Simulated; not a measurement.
Consider CdS in the zinc blende structure (space group F-43m, No. 216; a = 5.8242 Å). Axes: x, y, z lie along the cube axes.

The values are results of DFT with PBEsol, PAW potentials and a 420 eV plane-wave cutoff, spin-orbit coupling left out, not measurements.

Strains are applied to the cell and any free atomic positions relax.

One change was made to it. Results:

| quantity | base | after |
|---|---|---|
| pressure (mean of the normal stresses, compression positive) | 0.00 GPa | 0.63 GPa |
| shortest interatomic distance | 2.522 Å | 2.514 Å |
| electron mass | 0.11 mₑ (at Γ) | 0.11 mₑ (at Γ) |
| valence-band top at Γ (three highest levels, from the VBM) | 0.00, 0.00, 0.00 eV | 0.00, -0.03, -0.03 eV |

Question: Which change produced these results?
A. uniaxial strain ε_zz = −1.50 %
B. uniaxial strain ε_zz = −1.00 %
C. uniaxial strain ε_zz = +2.50 %
D. uniaxial strain ε_zz = −2.50 %

Answer: B, uniaxial strain ε_zz = −1.00 %. For comparison, the valence-band top at Γ in the other runs: uniaxial strain ε_zz = −2.50 % gives 0.00, -0.08, -0.08 eV; uniaxial strain ε_zz = −1.50 % gives 0.00, -0.05, -0.05 eV; uniaxial strain ε_zz = +2.50 % gives 0.00, 0.00, -0.08 eV.

The levels and masses belong to the bands next to the band gap. Effective masses come from finite differences of ±0.01 Å⁻¹. Stability against distortions was not tested.
